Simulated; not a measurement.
Take Mo in the bcc (W type) structure (space group Im-3m, No. 229; a = 3.161 Å; relaxed with 0.1 eV smearing) as the base. Axes: x, y, z lie along the cube axes.

(Cell as relaxed with PBE.)

Levels (PAW): PBE (420 eV, without spin-orbit coupling); r2SCAN (500 eV, no spin-orbit coupling).

Each level relaxes its own structure.

```json
[
 {"base": "volume per atom", "PBE": "15.79 Å³", "r2SCAN": "15.64 Å³"},
 {"base": "lattice parameter a", "PBE": "5.974 bohr", "r2SCAN": "5.954 bohr"},
 {"base": "band gap", "PBE": "zero", "r2SCAN": "zero"}
]
```

Now apply this change: the cell is compressed by 4.09 % along x with no lateral relaxation; the atoms relax in the strained cell.

| quantity | PBE | r2SCAN |
|---|---|---|
| energy relative to the base (free energy F) | +41 meV/atom | +44 meV/atom |
| stress (xx, yy, zz, yz, xz, xy; compression positive) | (21.3, 7.4, 7.4, 0.0, 0.0, 0.0) GPa | (22.8, 7.6, 7.6, 0.0, 0.0, 0.0) GPa |
| shortest interatomic distance | 5.104 bohr | 5.087 bohr |

PBE's energy relative to the base lies 2.4 meV/atom below r2SCAN's; PBE's shortest interatomic distance lies 0.0165 bohr above r2SCAN's (0.3 %). Neither level is exact; r2SCAN is the comparison here, not a measurement.

Whether these cells are dynamically stable was not tested. The final runs are not spin-polarised.
